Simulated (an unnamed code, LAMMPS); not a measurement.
Crystalline C, 1728 atoms, one frame of classical dynamics at 300 K, cell scaled from the potential's lattice parameter to the PBE one and held. Cell 21.43 × 21.43 × 21.43 Å, C1728, 1728 atoms. Prepared with Erhart-Albe potential (SiC_Erhart-Albe.tersoff) run with LAMMPS: 30 ps at 300 K at fixed volume, last frame. The 60 atoms nearest one atom, with forces from PBE, support functions at accuracy medium on the grid of 420 eV in the unnamed code on the whole cell:

| x (Å) | y | z | Fx (eV/Å) | Fy | Fz |
|---|---|---|---|---|---|
| 0.000 | 0.000 | 0.000 | -0.62 | 0.02 | -0.16 |
| 0.877 | -0.875 | 0.892 | 0.78 | 0.22 | 0.99 |
| -0.928 | 0.882 | 0.866 | 0.89 | 0.23 | 0.81 |
| 0.910 | 0.912 | -0.879 | 0.59 | -0.38 | -0.70 |
| -0.933 | -0.928 | -0.876 | 1.33 | 2.48 | -1.16 |
| -0.022 | -1.763 | -1.760 | 0.55 | 0.08 | -1.04 |
| 1.796 | -1.762 | -0.011 | -0.63 | 0.05 | 1.14 |
| -0.016 | 1.792 | 1.771 | -0.30 | -0.38 | 0.81 |
| -1.803 | 1.764 | -0.011 | 0.99 | 1.34 | -0.55 |
| -1.806 | -1.762 | -0.032 | -1.15 | -0.13 | 1.80 |
| -0.011 | -1.754 | 1.833 | -0.07 | -0.23 | -2.02 |
| -1.793 | -0.012 | -1.799 | 0.71 | 0.65 | 0.37 |
| -1.826 | 0.007 | 1.769 | 1.09 | 0.33 | 0.08 |
| 1.774 | 0.034 | 1.824 | 0.76 | -0.58 | -1.30 |
| 0.056 | 1.810 | -1.789 | -1.57 | -0.59 | 0.92 |
| 1.819 | 1.823 | 0.028 | -0.38 | -1.31 | -0.87 |
| 1.822 | 0.022 | -1.832 | -0.51 | 0.29 | 1.62 |
| -0.894 | -2.615 | 0.869 | -0.95 | -1.19 | 0.86 |
| 0.893 | -2.633 | -0.916 | 0.01 | -1.08 | 0.97 |
| 0.870 | 2.653 | 0.893 | 1.60 | 1.57 | 0.44 |
| 2.664 | -0.872 | -0.875 | 1.23 | 0.33 | -1.26 |
| 0.908 | -0.867 | -2.668 | -0.59 | 0.07 | -0.68 |
| -0.868 | 0.924 | -2.681 | -0.38 | -0.55 | 0.65 |
| -0.871 | 2.697 | -0.881 | -0.29 | -0.68 | 0.03 |
| -2.665 | 0.917 | -0.937 | -0.67 | -0.48 | 1.28 |
| -0.910 | -0.861 | 2.696 | -0.50 | -0.33 | 0.09 |
| -2.731 | -0.835 | 0.876 | 0.93 | -1.15 | 0.88 |
| 0.884 | 0.901 | 2.713 | -0.33 | 0.60 | -0.56 |
| 2.742 | 0.930 | 0.908 | -1.72 | -0.67 | 0.41 |
| 0.011 | 0.036 | -3.552 | 0.53 | -0.06 | -0.63 |
| 0.000 | -3.558 | -0.020 | -0.02 | 0.70 | 0.94 |
| -3.588 | 0.042 | 0.029 | -0.28 | 0.15 | -2.58 |
| 0.010 | 3.591 | 0.016 | -0.13 | -0.80 | -0.63 |
| 3.601 | 0.010 | -0.027 | -0.27 | 0.68 | 1.64 |
| -0.037 | 0.027 | 3.608 | -0.13 | 0.50 | -0.89 |
| -2.670 | 0.928 | 2.631 | -0.99 | 0.23 | 0.62 |
| -0.917 | -2.639 | -2.673 | 1.33 | -0.84 | 0.49 |
| -2.651 | -0.915 | -2.671 | -1.47 | 0.68 | -0.81 |
| 0.931 | 2.661 | -2.664 | -0.18 | 0.94 | -1.37 |
| 0.864 | -2.696 | 2.669 | 1.51 | 1.98 | 0.56 |
| 2.702 | -2.655 | 0.925 | -0.53 | 0.60 | -1.06 |
| 2.683 | -0.861 | 2.699 | -0.02 | -0.10 | -0.44 |
| -2.678 | 2.703 | 0.868 | 0.07 | 0.05 | -0.20 |
| 2.701 | 2.672 | -0.909 | 0.10 | 0.78 | 0.33 |
| -2.750 | -2.655 | -0.857 | 2.08 | -0.30 | -1.66 |
| -0.922 | 2.702 | 2.684 | 1.67 | -0.07 | -0.55 |
| 2.738 | 0.925 | -2.734 | -1.02 | -0.03 | 1.73 |
| -1.853 | -3.495 | 1.758 | 1.92 | -1.42 | 0.00 |
| 1.781 | -3.525 | -1.782 | -0.03 | -0.70 | -0.59 |
| -1.779 | 1.833 | 3.518 | -1.91 | -0.69 | 1.91 |
| -1.757 | 3.569 | -1.757 | -1.03 | 1.03 | -1.08 |
| 3.562 | -1.752 | -1.788 | 0.65 | -0.06 | 0.04 |
| -1.791 | -3.551 | -1.771 | -0.22 | 0.34 | -0.07 |
| -1.765 | -1.794 | -3.559 | -0.35 | 0.97 | -0.63 |
| 1.795 | -3.551 | 1.787 | -0.75 | -0.67 | -0.20 |
| -1.769 | 1.810 | -3.554 | -0.25 | 0.24 | -0.31 |
| -3.566 | 1.832 | 1.751 | -1.04 | -0.05 | 0.27 |
| -3.550 | 1.819 | -1.797 | -0.82 | -0.53 | 0.36 |
| 1.789 | -1.769 | 3.582 | -0.87 | -0.02 | 0.10 |
| -1.783 | 3.586 | 1.775 | -0.30 | 0.74 | -0.18 |
